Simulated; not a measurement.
Band offsets of CdS less BeTe at a (001) junction, both in the zinc blende type (CdS held in this type, which need not be the stable form) on the lattice of BeTe, with Be as the shared cation layer between Te and S at both interfaces, from a 6/6 superlattice relaxed at PBE. Every level ran on that geometry; hybrids on coarser meshes.

Levels used, each named beside its values: PBE (plane waves to 420 eV, PAW); HSE06 (plane waves to 420 eV, PAW). Geometries and values that name no level are of the first. Scalar-relativistic, without spin–orbit coupling; with elements this heavy it can move edges by tenths of an eV. Its k-point mesh 6×6×1, Fermi–Dirac width 0.01 eV. HSE06 ran on meshes of its own (5×5×4, 5×5×3, 4×4×1); its edges and gaps are taken over the mesh and over extra points off it, mostly where PBE has its edges.

```json
[
 {"level": "PBE", "valence offset (eV)": "-0.85", "conduction offset (eV)": "-1.91", "alignment": "type II"},
 {"level": "HSE06 edges, PBE line-up", "valence offset (eV)": "…", "conduction offset (eV)": "…", "alignment": "…"},
 {"level": "HSE06", "valence offset (eV)": "…", "conduction offset (eV)": "…", "alignment": "–"}
]
```

Question: What belongs in the gaps?

Answer: 
- HSE06 edges, PBE line-up, valence offset (eV): -1.04
- HSE06 edges, PBE line-up, conduction offset (eV): -1.77
- HSE06 edges, PBE line-up, alignment: type II
- HSE06, valence offset (eV): -1.13
- HSE06, conduction offset (eV): -1.85

Against the last row, PBE's valence offset differs by +0.28 eV and its conduction offset by -0.06 eV (PBE less that row).
